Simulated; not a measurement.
Convergence series on CdF₂ (Fm-3m, 3 atoms in the cell)

```yaml
crystal:
  lattice:
    - [0.00000, 2.64003, 2.64003]
    - [2.64003, 0.00000, 2.64003]
    - [2.64003, 2.64003, 0.00000]
  atoms:
    - { symbol: Cd, position: [0.00000, 0.00000, 0.00000] }
    - { symbol: F, position: [0.25000, 0.25000, 0.25000] }
    - { symbol: F, position: [0.75000, 0.75000, 0.75000] }
```

Method of the run: HSE06, PAW files made with PBE (plane waves).

The starting cell comes from a database of computed structures (which also holds hypothetical and non-ambient phases and stackings), without a prior relaxation at this level. Its lattice was rescaled by a random factor within 2.5 % of one. In the base run, with a pressure of about 10 GPa the cell is away from its equilibrium volume at this level. The program's pressure includes its estimate of the finite-basis (Pulay) stress. Another mesh or the band path of this cell gives a smaller gap, so this value is not converged in the mesh.

Held fixed: basis.ecutwfc = 420 eV; hamiltonian.xc = hse06; hamiltonian.pseudopotentials = {kind: paw} (the program's default PAW files); scf.occupations.method = fixed.

F is the free energy of the cell of 3 atoms.

The series runs over kpoints.mp_grid.grid = 2 2 2; 3 3 3; 4 4 4; 5 5 5; 6 6 6.

Q: From which setting on does the gap on the mesh stay within 0.05 eV of the last one?

A: Only the last setting itself: the one before it still differs by 0.069 eV, so the series does not show convergence to this tolerance.

Q: From which setting on does the energy stay within 0.5 meV/atom of the last one?

A: From kpoints.mp_grid.grid = 4 4 4 on; the one before it is off by more than that.

| kpoints.mp_grid.grid | F (eV per cell) | pressure (GPa) | gap on the mesh (eV) | k-points |
|---|---|---|---|---|
| 2 2 2 | -9875.4165 | 10.17 | 5.576 | 3 |
| 3 3 3 | -9875.5017 | 9.64 | 5.690 | 4 |
| 4 4 4 | -9875.5049 | 9.60 | 5.452 | 8 |
| 5 5 5 | -9875.5056 | 9.60 | 5.544 | 10 |
| 6 6 6 | -9875.5054 | 9.60 | 5.474 | 16 |

Gaps are taken between levels on the mesh.

Keys are those of the program.
